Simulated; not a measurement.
## Hypothetical fluorite HfSi2 under a change: pressure −2 GPa

Start from HfSi$_{2}$ in the fluorite structure (space group Fm-3m, No. 225; a = 6.1830 Å; a hypothetical phase, not in the database extracts checked).

One thing is altered: hydrostatic tension (pressure −2 GPa).

Computed with DFT with PBEsol, PAW potentials and a 420 eV plane-wave cutoff, no SOC. Γ-centred 13×13×13 mesh, Fermi–Dirac width 0.05 eV.

```csv
quantity,base,changed,shift
volume per atom,19.70 Å³,20.17 Å³,+0.47 Å³
density,6.59 g/cm³,6.44 g/cm³,-0.15 g/cm³
lattice parameter a,6.183 Å,6.232 Å,+0.049 Å
enthalpy H = E + PV relative to the base's energy,–,-0.25 eV/atom,–
band gap,zero,zero,–
```

Load acts through the strain it causes; cell and atoms are relaxed under it. No phonon test of stability was made. All final runs are without spin polarisation.
